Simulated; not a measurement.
System: O vacancy in TiO2 (Pbca) (charge state +2). Level of theory: PBE, PAW (plane waves to 420 eV).

96-site cell at the relaxed PBE lattice, the Γ point alone, smearing 0.01 eV, spin-restricted, no finite-size correction. No zero-point or tunnelling terms. The charge state is imposed; whether it is stable for some Fermi level was not computed. Forms of the defect that were not tried may lie lower. The start lies 0.45 eV above the lowest site run (PBE).

Barriers: single points on a 2×2×2 k-point mesh shifted by half a step at the bands' geometries.

Relaxed starting cell (atoms counted from 1):

```
CELL_PARAMETERS angstrom
     10.33969     0.00000     0.00000
      0.00000     9.25793     0.00000
      0.00000     0.00000    11.00846
ATOMIC_POSITIONS crystal
  Ti 0.04132 0.39175 0.19769
  Ti 0.07027 0.36944 0.70385
  Ti 0.56622 0.36537 0.20682
  Ti 0.56728 0.36817 0.70525
  Ti 0.43053 0.62647 0.29281
  Ti 0.43311 0.62767 0.79208
  Ti 0.93172 0.64631 0.30347
  Ti 0.93057 0.62699 0.79539
  Ti 0.18281 0.62509 0.45241
  Ti 0.17779 0.63185 0.95336
  Ti 0.68187 0.62656 0.45555
  Ti 0.68075 0.63189 0.95565
  Ti 0.32761 0.37823 0.03249
  Ti 0.31971 0.36921 0.54395
  Ti 0.80810 0.36837 0.03909
  Ti 0.82066 0.37400 0.54641
  Ti 0.33277 0.10174 0.31972
  Ti 0.31693 0.12469 0.79385
  Ti 0.82108 0.13112 0.29350
  Ti 0.81843 0.13220 0.79510
  Ti 0.18232 0.87224 0.20340
  Ti 0.17956 0.87004 0.70526
  Ti 0.67878 0.87312 0.20444
  Ti 0.68745 0.87320 0.70549
  Ti 0.43053 0.86867 0.04534
  Ti 0.43544 0.85339 0.55511
  Ti 0.92867 0.87512 0.04577
  Ti 0.93146 0.87394 0.54702
  Ti 0.06790 0.13016 0.45289
  Ti 0.06728 0.13191 0.95565
  Ti 0.57825 0.12795 0.45962
  Ti 0.56408 0.12556 0.95354
  O  0.23213 0.26804 0.69340
  O  0.73072 0.26997 0.19524
  O  0.73139 0.26974 0.69491
  O  0.26836 0.72990 0.30428
  O  0.26522 0.72771 0.80830
  O  0.76714 0.73273 0.30524
  O  0.76889 0.72948 0.80471
  O  0.01852 0.73172 0.44550
  O  0.01892 0.72652 0.94851
  O  0.51664 0.72526 0.44638
  O  0.51656 0.72930 0.94495
  O  0.48334 0.26624 0.05562
  O  0.48174 0.26694 0.55403
  O  0.97685 0.27315 0.05268
  O  0.98360 0.27097 0.55235
  O  0.47931 0.22515 0.30640
  O  0.47967 0.23028 0.80569
  O  0.98392 0.23201 0.29855
  O  0.98179 0.22970 0.80329
  O  0.01657 0.77257 0.19600
  O  0.01763 0.77092 0.69623
  O  0.51640 0.76783 0.19533
  O  0.52059 0.76845 0.69556
  O  0.26684 0.76566 0.05528
  O  0.27003 0.76626 0.55777
  O  0.76687 0.77007 0.05462
  O  0.77045 0.77008 0.55316
  O  0.23484 0.23172 0.43289
  O  0.23142 0.22763 0.95480
  O  0.73466 0.22902 0.44602
  O  0.72904 0.22906 0.94218
  O  0.41306 0.99723 0.42982
  O  0.40738 0.00835 0.92563
  O  0.91041 0.01310 0.42499
  O  0.90686 0.01067 0.92593
  O  0.08984 0.99106 0.07389
  O  0.09412 0.99065 0.57220
  O  0.58991 0.98693 0.07350
  O  0.59410 0.98711 0.57577
  O  0.33890 0.99165 0.17529
  O  0.34263 0.98712 0.67765
  O  0.84027 0.98985 0.17506
  O  0.84328 0.99008 0.67598
  O  0.15845 0.00955 0.32357
  O  0.15736 0.01195 0.82345
  O  0.65826 0.01133 0.32385
  O  0.65887 0.00992 0.82336
  O  0.16704 0.47248 0.07952
  O  0.15855 0.48708 0.57196
  O  0.65439 0.48779 0.07154
  O  0.65808 0.48843 0.57347
  O  0.34141 0.51000 0.42583
  O  0.34410 0.50979 0.91928
  O  0.84124 0.51159 0.42649
  O  0.83948 0.51025 0.92466
  O  0.09007 0.51383 0.32258
  O  0.09153 0.50844 0.82480
  O  0.59034 0.50927 0.32201
  O  0.58967 0.51111 0.82181
  O  0.40188 0.47887 0.17860
  O  0.40814 0.48915 0.67308
  O  0.90050 0.49827 0.17592
  O  0.90889 0.48904 0.67559
```
Cell charge +2.

End state 1 differs by these moves (Å; atoms that move under 0.08 Å are left out):

```csv
atom,element,Δx,Δy,Δz
1,Ti,0.13,-0.33,0.21
3,Ti,0.08,0.04,0.02
6,Ti,0.13,0.06,-0.04
7,Ti,0.03,-0.14,-0.11
10,Ti,0.11,0.21,-0.26
13,Ti,0.03,-0.27,0.24
15,Ti,0.11,0.02,0.05
17,Ti,-0.14,0.22,-0.21
19,Ti,-0.13,-0.12,0.04
22,Ti,-0.01,0.09,-0.12
23,Ti,0.02,-0.10,-0.01
26,Ti,-0.04,0.14,-0.15
28,Ti,-0.01,-0.07,-0.05
31,Ti,-0.11,0.04,-0.03
32,Ti,0.10,-0.06,-0.03
37,O,0.09,0.04,-0.08
46,O,0.14,0.05,0.02
50,O,-0.08,-0.03,0.16
60,O,-0.06,0.01,0.12
61,O,0.04,-0.04,-0.09
63,O,0.07,-0.02,0.04
64,O,-0.09,0.13,-0.06
80,O,0.61,-1.75,1.19
85,O,-0.40,-0.03,0.40
92,O,0.08,0.05,0.00
93,O,-0.02,-0.01,0.08
94,O,0.13,-0.09,-0.02
```

### Question
What is the computed forward and backward barriers to end state 1 (PBE, PAW)?

### Answer
forward 0.037 eV, backward 0.49 eV; at the saddle point atom 80 has neighbours Ti at 1.84, Ti at 1.87 Å. The saddle point's order was not checked.

End state 2 differs by these moves (Å; atoms that move under 0.08 Å are left out):

```tsv
atom	element	Δx	Δy	Δz
1	Ti	0.27	-0.23	0.09
3	Ti	-0.02	0.08	-0.03
4	Ti	0.11	0.03	0.05
6	Ti	0.02	0.17	0.15
7	Ti	-0.03	-0.21	-0.08
12	Ti	0.07	-0.06	0.00
13	Ti	-0.11	-0.04	0.13
14	Ti	0.13	0.26	0.29
15	Ti	0.10	-0.01	0.07
17	Ti	-0.06	0.18	-0.41
19	Ti	-0.14	0.00	-0.05
26	Ti	-0.05	0.18	-0.13
28	Ti	0.00	-0.20	0.07
29	Ti	-0.28	-0.21	-0.06
31	Ti	-0.13	0.05	-0.03
33	O	0.03	-0.01	-0.11
48	O	0.04	0.07	-0.01
50	O	-0.07	-0.06	0.05
60	O	-0.04	0.37	-2.51
61	O	0.01	0.03	-0.12
64	O	-0.12	0.21	-0.01
66	O	-0.10	-0.11	0.01
72	O	0.05	-0.02	-0.06
76	O	0.09	0.16	0.07
80	O	-0.10	0.14	-0.07
85	O	-0.02	0.02	0.09
92	O	0.05	0.11	-0.03
93	O	0.05	0.12	0.08
94	O	0.06	-0.09	0.00
```

### Question
What forward and backward barriers to end state 2 does PBE, PAW give?

### Answer
forward 0.77 eV, backward 0.77 eV; at the saddle point atom 60 has neighbours Ti at 1.85, Ti at 2.19, Ti at 2.24 Å. The saddle point's order was not checked.

End state 3 differs by these moves (Å; atoms that move under 0.08 Å are left out):

| atom | element | Δx | Δy | Δz |
|---|---|---|---|---|
| 1 | Ti | 0.31 | -0.22 | 0.09 |
| 3 | Ti | 0.17 | 0.29 | -0.30 |
| 7 | Ti | -0.03 | -0.19 | -0.09 |
| 12 | Ti | 0.05 | 0.12 | -0.12 |
| 13 | Ti | -0.10 | -0.09 | 0.16 |
| 15 | Ti | 0.21 | 0.02 | 0.01 |
| 17 | Ti | -0.43 | 0.05 | -0.19 |
| 21 | Ti | 0.00 | -0.18 | -0.08 |
| 26 | Ti | -0.08 | 0.12 | -0.10 |
| 29 | Ti | -0.10 | 0.00 | 0.09 |
| 30 | Ti | 0.04 | -0.07 | -0.03 |
| 31 | Ti | 0.00 | -0.07 | 0.08 |
| 44 | O | 0.02 | 0.01 | 0.12 |
| 45 | O | 0.00 | 0.04 | -0.10 |
| 46 | O | 0.08 | -0.03 | 0.01 |
| 48 | O | -2.53 | 0.38 | -1.16 |
| 57 | O | -0.01 | 0.05 | -0.07 |
| 60 | O | -0.08 | -0.06 | 0.16 |
| 61 | O | 0.03 | 0.00 | -0.08 |
| 64 | O | 0.04 | 0.27 | -0.11 |
| 76 | O | -0.08 | -0.09 | 0.00 |
| 78 | O | -0.06 | 0.08 | -0.03 |
| 80 | O | -0.07 | 0.12 | -0.05 |
| 82 | O | 0.09 | 0.13 | -0.02 |
| 85 | O | 0.00 | -0.02 | 0.09 |
| 92 | O | 0.07 | 0.09 | -0.03 |
| 94 | O | 0.08 | -0.10 | 0.00 |

### Question
Give the forward and backward barriers to end state 3 at the level PBE, PAW.

### Answer
forward 1.02 eV, backward 1.02 eV; at the saddle point atom 48 has neighbours Ti at 1.76 Å. The saddle point's order was not checked.

End state 4 differs by these moves (Å; atoms that move under 0.08 Å are left out):

```
atom  element     Δx     Δy     Δz
----  -------  -----  -----  -----
1          Ti   0.29  -0.19   0.10
3          Ti   0.15  -0.15  -0.12
5          Ti   0.09   0.26   0.30
7          Ti   0.01  -0.16  -0.12
10         Ti   0.08  -0.01   0.03
11         Ti   0.14   0.08   0.06
13         Ti  -0.24  -0.20   0.01
15         Ti   0.17   0.01   0.02
16         Ti  -0.04  -0.08  -0.03
17         Ti  -0.12   0.26  -0.27
19         Ti   0.03  -0.11   0.06
26         Ti  -0.07   0.25   0.00
27         Ti   0.02  -0.11   0.00
30         Ti  -0.09  -0.13  -0.04
31         Ti  -0.10   0.00  -0.05
34          O   0.10  -0.04   0.00
38          O  -0.03  -0.08  -0.02
42          O   0.08   0.07   0.02
44          O  -0.07   0.16   0.07
46          O   0.08  -0.04   0.00
60          O  -0.02   0.00   0.12
61          O  -0.05   0.01  -0.20
64          O  -0.05   0.11  -0.03
80          O  -0.03   0.15  -0.04
85          O   0.00   0.02   0.11
90          O  -0.36  -0.02  -0.30
92          O  -1.66  -1.85   0.18
94          O   0.11  -0.10  -0.02
```

### Question
Predict the forward and backward barriers to end state 4 from PBE, PAW.

### Answer
forward 1.01 eV, backward 1.46 eV; at the saddle point atom 92 has neighbours Ti at 1.83, Ti at 2.11 Å. The saddle point's order was not checked.
